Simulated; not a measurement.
**F on the S site (broken-bond start) in zinc-blende ZnS**

These are PBE, PAW (plane waves to 420 eV) values and carry that method's errors. Cell: 64 sites, 2×2×2 repeats of a cell of 8 atoms; final energies on a 2×2×2 shifted mesh. Sites at the start: the S site; started 0.95 Å off site, one bond broken. Charged cells carry a point-charge image correction with potential alignment at far atoms. Dielectric constants: PBE linear response of the host. Host gap at this level: 2.01 eV. Finite-size and sampling errors can reach tenths of an eV here. PBE underestimates the host's gap, which shifts levels and can delocalise carriers. Spin–orbit coupling is left out. Each state is the lowest found from its start.

Formation energies E_f are given with the Fermi level at the valence-band maximum. Chemical conditions: S-rich (Δμ(S) = 0.00 eV, Δμ(F) = -2.61 eV, bounded by ZnF2 (P4_2/mnm); only phases computed here count, gases as isolated molecules at 0 K); Zn-rich (Δμ(S) = -1.65 eV, Δμ(F) = -3.44 eV, bounded by ZnF2 (P4_2/mnm); only phases computed here count, gases as isolated molecules at 0 K). Reference phases: F: F2 molecule in a box, S: S8 molecule in a box.

Charges with a result: +1, 0, −1. Others weren't obtained, and one of them could lie lower, also by skipping a charge.

```json
[
 {"charge": "+1", "moment (μB)": "not spin-polarised", "largest move off a lattice site (Å)": "0.50", "image correction with alignment (eV)": "0.06", "E_f, S-rich (eV)": "0.53", "E_f, Zn-rich (eV)": "-0.29"},
 {"charge": "0*", "moment (μB)": "1.0", "largest move off a lattice site (Å)": "0.49", "image correction with alignment (eV)": "–", "E_f, S-rich (eV)": "–", "E_f, Zn-rich (eV)": "–"},
 {"charge": "−1", "moment (μB)": "not spin-polarised", "largest move off a lattice site (Å)": "1.12", "image correction with alignment (eV)": "0.27", "E_f, S-rich (eV)": "4.33", "E_f, Zn-rich (eV)": "3.51"}
]
```

* At this level the carrier isn't localised at the defect: at charge 0 electrons occupy the conduction band. Such a state is shallow or no state of the defect, and this cell gives it no level.

No other site or start that was run ended lower by more than 0.1 eV.

Flagged in the runs: a strain field that reaches the edge of the cell.
